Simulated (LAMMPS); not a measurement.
Pressure dependence of Ni3Al (L1_2) at 2140 K, from the melt.

All values are model results, not measurements: classical MD, pair style eam/alloy, file NiAlH_jea.eam.alloy; code LAMMPS.

| P (GPa) | state | volume | coordination number of Al by Ni | self-diffusion coefficient of Al (not corrected for cell size) |
|---|---|---|---|---|
| 0 | liquid | 13.652 ± 0.002 Å³/atom | 10.4 (counted to 3.54 Å) | (8.4 ± 0.4) × 10^-5 cm²/s |
| 2 | liquid | 13.402 ± 0.002 Å³/atom | 10.4 (counted to 3.50 Å) | (7.56 ± 0.09) × 10^-5 cm²/s |
| 5 | liquid | 13.045 ± 0.002 Å³/atom | 10.4 (counted to 3.46 Å) | (6.32 ± 0.10) × 10^-5 cm²/s |

Caution (rows 2; 5): a run this short can hold a crystal over, or a liquid under, the potential's own melting point, which these runs don't give.

Estimate the isothermal bulk modulus at zero pressure. A parabola P(ln V) through the three points gives −dP/d ln V = 110 GPa at zero pressure.

States go by the mean squared displacement: a species diffuses where it passes 1.5 Å², still rises and gives D over 1e-6 cm²/s; a crystal has left its structure where atoms lie 0.35 Å off their sites on average or a cubic box changes its shape by 3 %, or the axial ratios of another lie 8 % off the starting cell's, which the potential's own relaxation can also do.

Errors of D are the spread over four groups of atoms in one short run; a floor of about 5 %, a picked value, is safer.

Errors shown are sampling errors alone.
